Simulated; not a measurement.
# Sb under a change: Sb → Fe

Take Sb in the A7 type structure (space group R-3m, No. 166; a = 4.322 Å, c = 11.039 Å (hexagonal axes)) as the base.

Now apply this change: full substitution Sb → Fe, then cell and atoms are relaxed.

Method: PBE-D3(BJ) (PAW; 420 eV plane waves; without spin-orbit coupling), earlier PAW set. k-mesh 20×20×20 (Γ-centred); smearing 0.05 eV (Fermi–Dirac), for the changed cell.

The volume per atom decreases by 13.923 Å³, from 29.76 Å³ to 15.83 Å³ and the density falls by 0.938 g/cm³ to 5.86 g/cm³. The space group changes from R-3m (No. 166) to Fm-3m (No. 225) and the shortest interatomic distance falls by 0.113 Å to 2.819 Å. The band gap is still zero and the magnetic state changes from not spin-polarised to ferromagnetic. The largest site moment goes from zero to 2.96 μB.

Cost of the whole job for the changed cell (relaxation, final SCF and bands): roughly 18 core-minutes.

Other magnetic orders, which the real material may have, were not ruled out. Spin-orbit coupling, missing from the scalar runs, can matter with Sb. No phonon test of stability was made. The program warned that a D3 coordination switch lies within reach, so dispersion energies are less smooth here. This is not the structure that Fe has at room temperature and ambient pressure.
